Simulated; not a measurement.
1T (CdI2-type) MgBr2 was calculated with LDA (PAW).

Settings: plane-wave cutoff 500 eV, 12×12×6 k mesh (along the axes of the cell as run), gaussian smearing 0.02 eV, scalar-relativistic PAW data made under PBE.

Computed at the level's own relaxed cell.

Estimate the volume per atom, lattice constant a and c axis length that the calculation returns.


* **volume per atom**: 24.99 Å³/atom
* **lattice constant a**: 3.764 Å
* **c axis length**: 6.110 Å

The computed numbers hold no vibrational or temperature effects.

The result took around 60 core-seconds (rough).
